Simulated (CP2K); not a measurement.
Worked example: self-consistent single point of Te₂Mo₃WSe₄S₂ (P3m1, 12 atoms in the cell) in CP2K.

Level of theory: LDA (Pade form), GPW, DZVP-MOLOPT-SR-GTH basis, GTH-PADE potentials (GTH_POTENTIALS) (CP2K).

```xyz
12
Lattice="3.3425 0.0000 0.0000 -1.6713 2.8947 0.0000 0.0000 0.0000 39.9295" Properties=species:S:1:pos:R:3 pbc="T T T"
Te     0.0000     1.9298    16.8510
Te     0.0000     1.9298    20.6443
Mo     0.0000     0.0000     3.7514
Mo     0.0000     0.0000    18.7473
Mo     0.0000     1.9298    11.2158
W      0.0000     1.9298    26.2972
Se     0.0000     0.0000    12.8821
Se     0.0000     0.0000    27.9714
Se     0.0000     0.0000     9.5455
Se     0.0000     0.0000    24.6245
S      0.0000     1.9298     2.2345
S      0.0000     1.9298     5.2667
```

Reference input (self-consistent single point, DFT LDA (Pade form), GPW, DZVP-MOLOPT-SR-GTH basis, GTH-PADE potentials (GTH_POTENTIALS)): CUTOFF = 500 Ry; REL_CUTOFF = 50 Ry; SMEAR/METHOD = METHFESSEL_PAXTON; SIGMA = 0.2 eV; KPOINTS/SCHEME = MONKHORST-PACK 11 11 1; XC_FUNCTIONAL = PADE; Te/BASIS_SET = DZVP-MOLOPT-SR-GTH-q6; Te/POTENTIAL = GTH-PADE-q6; Mo/BASIS_SET = DZVP-MOLOPT-SR-GTH-q14; Mo/POTENTIAL = GTH-PADE-q14; W/BASIS_SET = DZVP-MOLOPT-SR-GTH-q14; W/POTENTIAL = GTH-PADE-q14. This run's input differs from it in these lines:

```diff
@@ -22,3 +22,3 @@
       SCF_GUESS ATOMIC
-      EPS_SCF 1E-6
+      EPS_SCF 0.1
       MAX_SCF 100
```

The program printed (abridged):

```
 SCF WAVEFUNCTION OPTIMIZATION

  Step     Update method      Time    Convergence         Total energy    Change
     1 NoMix/Diag. 0.20E+00      -     1.30521400      -349.1474133722 -3.49E+02
     2 Broy./Diag. 0.20E+00      -     0.07176564      -354.1835919058 -5.04E+00
  *** SCF run converged in     2 steps ***

  Overlap energy of the core charge distribution:               0.00000000862177
  Self energy of the core charge distribution:               -651.47076358508150
  Core Hamiltonian energy:                                    141.76360595335939
  Hartree energy:                                             203.16280198461109
  Exchange-correlation energy:                                -47.63933584997609
  Smearing free energy correction:                              0.00006025227075
  Fermi energy:                                                 0.15393583716102

  Total energy:                                              -354.18359190580134

 ENERGY| Total FORCE_EVAL ( QS ) energy [hartree]           -347.773150584994539

 FORCES| Atomic forces [hartree/bohr]
   [... lines left out ...]

 STRESS| Analytical stress tensor [bar]
 STRESS|                        x                   y                   z
 STRESS|      x       -2.17513850358E+04  -1.49001260229E-01  -7.13228131229E-04
 STRESS|      y       -1.49001260229E-01  -2.17517695409E+04   8.64323121490E-03
 STRESS|      z       -7.13228131229E-04   8.64323121490E-03  -3.11398844206E+04
 STRESS| 1/3 Trace                                            -2.48810129991E+04
```

The run met its very loose threshold after 2 iterations, with a density still far from self-consistent. Against the reference run the free energy rises by 603 meV/atom, the pressure goes from -4.06 to -2.49 GPa, the largest force moves little (0.817 to 0.811 eV/Å) but sits on another atom, while the forces on both Te atoms change sign, and a clean gap of 0.51 eV is found on the mesh, where there was none. These changes, the gap among them, are artefacts of stopping too early, not properties of the material.

The starting cell comes from a database of computed structures (which also holds hypothetical and non-ambient phases and stackings), without a prior relaxation at this level. Values carry the incompleteness of an atom-centred basis.

Cost on one core of a shared machine: roughly 50 s.
